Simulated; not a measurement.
ZrN: x(Y) = 0.25, 8 atoms, Pmmm

The parent structure is ZrN in the rock salt structure (space group Fm-3m, No. 225; a = 4.595 Å).

The other end (x = 1) is YN in the rock salt structure (space group Fm-3m, No. 225): 14.76 Å³/atom, gap 0.21 eV.

One thing is altered: a fraction x = 0.25 of the Zr sites is given to Y, ordered in a cell of 8 atoms (starting symmetry Pmmm) and fully relaxed.

All numbers come from plane-wave PAW DFT at the PBE level (unnamed code 420 eV), scalar-relativistic without spin-orbit coupling. Settings: 14×10×7 k-points, 0.05 eV Fermi–Dirac smearing, for the changed cell.

The shortest interatomic distance falls by 0.019 Å (2.297 Å → 2.278 Å) and the band gap remains zero. The mixing energy is +0.01 eV/atom (to 0.01 eV only: unlike meshes or grids) and the mean first-shell distances comes out as Zr–N 2.320 Å (end compound 2.297 Å), Y–N 2.366 Å (end compound 2.453 Å).

Final structure:

```
CELL_PARAMETERS angstrom
      3.28997     0.00000     0.00000
      0.00000     4.66466     0.00000
      0.00000     0.00000     6.60292
ATOMIC_POSITIONS crystal
  N  0.00000 0.00000 0.76123
  N  0.50000 0.50000 0.50000
  N  0.00000 0.00000 0.23877
  N  0.50000 0.50000 0.00000
  Zr 0.00000 0.50000 0.75530
  Y  0.50000 0.00000 0.50000
  Zr 0.00000 0.50000 0.24470
  Zr 0.50000 0.00000 0.00000
```

Each cell is one ordered arrangement of few atoms, which overstates ordering effects compared with a random alloy. Whether these cells are dynamically stable was not tested. All final runs are without spin polarisation. An odd electron count without spin: YZr3N4 and ZrN. The zero or small gap of YN can change with the level of theory.
